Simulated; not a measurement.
Cost and result by functional for the adsorption energy of NH3 on the 1x1 (100) surface of rock-salt TiC (cut with top plane C + Ti), one in a 2x2 cell, started at the site 'bridge C-Ti (span 2.2 Å)', in the program (plane waves, PAW). Single points on the PBE structure, on one kind of machine; costs are rough ratios of the slab run's core time (references not counted) to the cheapest single point. r2SCAN's cost holds its higher cutoff (500 against 420 eV). Differences are taken against r2SCAN for comparison alone: no measured value is at hand, so the table doesn't rank accuracy.

Host crystal: rock-salt TiC, a metal or without a clear band gap (PBE).

Slab: 36 atoms, 6.6 Å thick at the start under the adsorbate (thin: gaps and levels are the slab's own); k 5x5x1, smearing 0.1 eV, dipole-corrected; 16 atoms held, the rest relaxed; no symmetry held; no spin, no spin-orbit, no U, no dispersion correction. At the end it is bonded to Ti. In PBE it is, or lies within 0.03 eV of, the lowest of the starts that converged. These notes are the PBE run's. Adsorption energies are against NH3(g). A negative adsorption energy means that the adsorbate is more stable on the surface than in its reference.

```
functional                     relative cost  adsorption energy (eV)  less r2SCAN (eV)
-----------------------------  -------------  ----------------------  ----------------
RPBE                                       1                   -0.34              0.38
r2SCAN                                     2                   -0.72              0.00
PBE (the relaxed run's value)              –                   -0.57              0.15
```

The values span 0.38 eV, while the single points' costs differ by a factor of roughly 2. Differences are of unrounded values.

The program is a quantum-chemistry and plane-wave code.
